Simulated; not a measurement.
Start from MgTe in the zinc blende structure (space group F-43m, No. 216).

```xyz
2
Lattice="0.0000 3.2547 3.2547 3.2547 0.0000 3.2547 3.2547 3.2547 0.0000" Properties=species:S:1:pos:R:3 pbc="T T T"
Mg     0.0000     0.0000     0.0000
Te     1.6273     1.6273     1.6273
```

Cartesian axes are those of the cell as printed.

Level of theory: PBE, without spin-orbit coupling.

Before the change:

| Quantity | Result |
|---|---|
| Band gap | 2.33 eV |

Modification: uniaxial strain ε_zz = −1.00 %, all other strain components held at zero; the atoms relax in the strained cell.

Task: How does this affect the stress?

Result: The stress (xx, yy, zz, yz, xz, xy; compression positive) is (0.29, 0.29, 0.44, 0.00, 0.00, 0.00) GPa.

Task: What happens to the hole mass?

Result: The hole mass is 0.20 mₑ along z, 0.90 mₑ across (at Γ).

Task: Estimate the effect on the band gap.

Result: The band gap goes up by 0.025 eV (2.33 eV → 2.35 eV).

Task: What does the calculation give for the energy relative to the base after the change?

Result: The energy rises by 0.5 meV/atom.

Spin-orbit coupling, missing from the scalar runs, can matter with Te. Masses are band curvatures over ±0.01 Å⁻¹ around the edge. No phonon test of stability was made.
